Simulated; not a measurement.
Wall time of one geometry of octane (C₈H₁₈) on 1 x GB200 with 34 host threads. Gaussian bases, the program's default integral fits (RI-MP2: def2-universal-jkfit and cc-pVTZ-RIFIT), an otherwise idle machine; small jobs can leave threads idle. Runs that failed, didn't converge or took under half a second are not listed.

| level/basis | basis functions | asked for | time |
|---|---|---|---|
| RI-MP2/cc-pVTZ | 492 | energy | 0.93 s |
| PBE/def2-TZVPD | 458 | energy and forces | 1.2 s |
| PBE0/def2-TZVPD | 458 | energy and forces | 1.2 s |
| r2SCAN/def2-TZVPD | 458 | energy and forces | 1.3 s |
| RPA@PBE/cc-pVTZ | 492 | energy | 1.4 s |
| CCSD(T)/cc-pVDZ | 202 | energy | 1.5 s |
| wB97M-V/def2-TZVPD | 458 | energy and forces | 1.7 s |
| CCSD(T)/cc-pVTZ | 492 | energy | 7.8 s |
